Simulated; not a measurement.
Cell and atoms of molten Ge-Sb-Te (Ge$_{20}$Sb$_{10}$Te$_{22}$): The frame is taken from the liquid, at a set temperature of 1100 K (mean kinetic temperature of the stretch 1061 K), run with the CHGNet potential and a short-range wall. The volume is set by the preparation, not predicted. It is a model cell: composition and starting density were chosen by hand, and all elements were melted together. Levels lie close to the Fermi energy in this frame, and no moments were tried. The stretch lasted under a few ps.

```yaml
crystal:
  lattice:
    - [11.66785, 0.00000, 0.00000]
    - [0.00000, 11.66785, 0.00000]
    - [0.00000, 0.00000, 11.66785]
  atoms:
    - { symbol: Ge, position: [0.38830, 0.60559, 0.76234] }
    - { symbol: Ge, position: [0.40947, 0.52878, 0.42715] }
    - { symbol: Ge, position: [0.74802, 0.52774, 0.08847] }
    - { symbol: Ge, position: [0.52435, 0.98662, 0.63996] }
    - { symbol: Ge, position: [0.10826, 0.16790, 0.25098] }
    - { symbol: Ge, position: [0.66227, 0.53510, 0.77919] }
    - { symbol: Ge, position: [0.35989, 0.96183, 0.78178] }
    - { symbol: Ge, position: [0.98096, 0.88499, 0.58620] }
    - { symbol: Ge, position: [0.23292, 0.44593, 0.72444] }
    - { symbol: Ge, position: [0.95935, 0.01596, 0.77409] }
    - { symbol: Ge, position: [0.23074, 0.87640, 0.46114] }
    - { symbol: Ge, position: [0.41468, 0.94588, 0.06588] }
    - { symbol: Ge, position: [0.26590, 0.47519, 0.29195] }
    - { symbol: Ge, position: [0.88840, 0.12940, 0.09262] }
    - { symbol: Ge, position: [0.07721, 0.41120, 0.95180] }
    - { symbol: Ge, position: [0.58202, 0.31037, 0.80159] }
    - { symbol: Ge, position: [0.62058, 0.33871, 0.26411] }
    - { symbol: Ge, position: [0.72649, 0.00319, 0.76597] }
    - { symbol: Ge, position: [0.69520, 0.75451, 0.11468] }
    - { symbol: Ge, position: [0.95895, 0.43468, 0.49233] }
    - { symbol: Sb, position: [0.41861, 0.36373, 0.63687] }
    - { symbol: Sb, position: [0.08378, 0.87069, 0.89901] }
    - { symbol: Sb, position: [0.83718, 0.96315, 0.33757] }
    - { symbol: Sb, position: [0.37697, 0.27543, 0.18909] }
    - { symbol: Sb, position: [0.82104, 0.41492, 0.66279] }
    - { symbol: Sb, position: [0.46160, 0.47612, 0.02858] }
    - { symbol: Sb, position: [0.95078, 0.26157, 0.78885] }
    - { symbol: Sb, position: [0.78160, 0.74301, 0.78912] }
    - { symbol: Sb, position: [0.84929, 0.56022, 0.30742] }
    - { symbol: Sb, position: [0.63619, 0.47826, 0.44106] }
    - { symbol: Te, position: [0.58051, 0.78747, 0.90258] }
    - { symbol: Te, position: [0.70834, 0.01365, 0.07347] }
    - { symbol: Te, position: [0.61869, 0.25846, 0.53360] }
    - { symbol: Te, position: [0.98306, 0.92459, 0.10922] }
    - { symbol: Te, position: [0.70348, 0.30911, 0.02955] }
    - { symbol: Te, position: [0.47247, 0.11726, 0.92186] }
    - { symbol: Te, position: [0.34912, 0.10790, 0.51213] }
    - { symbol: Te, position: [0.89896, 0.56061, 0.89509] }
    - { symbol: Te, position: [0.29014, 0.64966, 0.95484] }
    - { symbol: Te, position: [0.06809, 0.58854, 0.21969] }
    - { symbol: Te, position: [0.40343, 0.71506, 0.54746] }
    - { symbol: Te, position: [0.50164, 0.63373, 0.23711] }
    - { symbol: Te, position: [0.17553, 0.35968, 0.48958] }
    - { symbol: Te, position: [0.95444, 0.29577, 0.28810] }
    - { symbol: Te, position: [0.27210, 0.94847, 0.23642] }
    - { symbol: Te, position: [0.58494, 0.89071, 0.33064] }
    - { symbol: Te, position: [0.18185, 0.20655, 0.02456] }
    - { symbol: Te, position: [0.10513, 0.67577, 0.73688] }
    - { symbol: Te, position: [0.97464, 0.07322, 0.49259] }
    - { symbol: Te, position: [0.21520, 0.13812, 0.70003] }
    - { symbol: Te, position: [0.08201, 0.69380, 0.48422] }
    - { symbol: Te, position: [0.74082, 0.89624, 0.55391] }
```

Method: PBE, scalar-relativistic without spin-orbit coupling, PAW (unnamed code default set, large-core Te) (plane waves to 420 eV). Sampling: one k-point at (1/4, 1/4, 1/4); Fermi-Dirac width 0.1 eV; no spin polarisation. One k-point is coarse where levels lie close to the Fermi energy, as here: forces can move by some tenths of an eV/Å on a denser mesh.

Problem. What static pressure (without the ions' kinetic part) does the frame have on this sampling and cutoff?

Solution. 2.56 GPa

Problem. Give the DFT forces beside those of the CHGNet potential, and the mean absolute difference of the components.

Solution. 
| atom | Fx | Fy | Fz | Fx CHGNet | Fy CHGNet | Fz CHGNet |
|---|---|---|---|---|---|---|
| Ge1 | 0.93 | -0.24 | -0.88 | 0.25 | -0.17 | -0.34 |
| Ge2 | 0.71 | -0.44 | 1.09 | 0.41 | -0.01 | 0.21 |
| Ge3 | 0.13 | 0.17 | -0.28 | 0.12 | 0.23 | -0.02 |
| Ge4 | -0.03 | 0.32 | -0.32 | -0.43 | 0.27 | 0.09 |
| Ge5 | 2.58 | -1.97 | -0.27 | 2.50 | -1.83 | -0.58 |
| Ge6 | -0.77 | 0.41 | 0.29 | -0.38 | 0.07 | 0.10 |
| Ge7 | -0.54 | -0.03 | 0.70 | -0.23 | 0.35 | -0.05 |
| Ge8 | -0.31 | -1.28 | 1.46 | 0.32 | -1.61 | 1.09 |
| Ge9 | -1.99 | 0.27 | 0.79 | -0.87 | 0.33 | 0.29 |
| Ge10 | -0.24 | 0.10 | -0.39 | -0.19 | 0.29 | 0.17 |
| Ge11 | 0.68 | 0.18 | 0.09 | 0.12 | 0.07 | 0.46 |
| Ge12 | 0.55 | -0.80 | 0.00 | 0.32 | -0.33 | -0.31 |
| Ge13 | -0.76 | -0.99 | -0.73 | -0.50 | -0.70 | -0.54 |
| Ge14 | 0.90 | 1.38 | -0.22 | 0.43 | 1.06 | -0.16 |
| Ge15 | 0.72 | -0.76 | -0.47 | 0.10 | -0.54 | -0.09 |
| Ge16 | 0.17 | -0.05 | 0.24 | 0.17 | 0.25 | 0.17 |
| Ge17 | -0.31 | -1.00 | -0.58 | -0.42 | -0.54 | -0.60 |
| Ge18 | 0.00 | 0.36 | 0.39 | 0.09 | 0.02 | 0.21 |
| Ge19 | -0.39 | 0.31 | 0.38 | -0.35 | 0.15 | 0.18 |
| Ge20 | 0.39 | 0.48 | -1.28 | 0.30 | 0.48 | -0.45 |
| Sb21 | 0.64 | -0.06 | -0.19 | 0.12 | -0.06 | 0.22 |
| Sb22 | 0.80 | 0.21 | 0.20 | 0.37 | -0.24 | -0.38 |
| Sb23 | -0.56 | -0.45 | -0.92 | -0.80 | -0.44 | -1.20 |
| Sb24 | 0.05 | 0.92 | 0.08 | 0.07 | 0.69 | -0.07 |
| Sb25 | -0.60 | -0.52 | 0.04 | -0.25 | -0.09 | 0.23 |
| Sb26 | 0.26 | -0.37 | 0.49 | -0.24 | -0.04 | 0.35 |
| Sb27 | 0.50 | -0.42 | 1.06 | 0.55 | -0.45 | 0.50 |
| Sb28 | 0.66 | 0.48 | -1.09 | 0.04 | 0.52 | -0.35 |
| Sb29 | -0.30 | 0.12 | 0.12 | -0.21 | 0.14 | 0.03 |
| Sb30 | 0.23 | 1.37 | 0.16 | 0.21 | 0.85 | -0.05 |
| Te31 | -0.78 | 0.07 | 0.58 | -0.40 | 0.01 | 0.37 |
| Te32 | -1.13 | -0.49 | -0.39 | -0.73 | -0.70 | 0.04 |
| Te33 | 0.68 | -1.14 | 0.10 | 0.79 | -1.04 | -0.20 |
| Te34 | 0.57 | -1.06 | 0.45 | 0.29 | -0.80 | 0.34 |
| Te35 | -0.21 | 0.04 | 0.21 | 0.04 | 0.21 | -0.04 |
| Te36 | -0.10 | 0.43 | -0.33 | -0.26 | 0.15 | -0.40 |
| Te37 | 0.72 | -0.44 | -0.59 | 0.42 | -0.76 | -0.31 |
| Te38 | -0.44 | -0.10 | 0.97 | 0.03 | -0.26 | 0.88 |
| Te39 | -0.67 | -0.02 | 1.16 | -0.06 | -0.09 | 0.77 |
| Te40 | 0.76 | 0.56 | -0.73 | 0.32 | 0.11 | -0.36 |
| Te41 | 0.02 | 1.36 | 0.13 | 0.08 | 0.54 | 0.44 |
| Te42 | 0.64 | 0.72 | -1.04 | -0.01 | 0.06 | -0.70 |
| Te43 | 0.03 | 0.16 | 0.49 | 0.20 | 0.43 | 0.13 |
| Te44 | -3.16 | 1.77 | 0.02 | -2.48 | 1.46 | -0.33 |
| Te45 | -0.54 | 0.00 | 0.24 | -0.36 | 0.03 | -0.02 |
| Te46 | -0.40 | -0.14 | -0.68 | 0.55 | 0.12 | -0.43 |
| Te47 | -0.14 | 0.30 | -0.09 | -0.02 | 0.40 | 0.27 |
| Te48 | 0.32 | -0.36 | -0.64 | 0.19 | 0.10 | -0.08 |
| Te49 | 1.26 | 2.49 | -0.77 | 0.64 | 2.20 | -0.44 |
| Te50 | -0.56 | -0.39 | 0.75 | -0.13 | -0.40 | 0.75 |
| Te51 | -0.64 | -0.44 | -0.28 | -0.13 | 0.23 | -0.05 |
| Te52 | -0.35 | -1.03 | 0.46 | -0.56 | -0.71 | 0.25 |
(forces in eV/Å)
Mean absolute difference 0.303 eV/Å against an r.m.s. DFT component of 0.76 eV/Å.
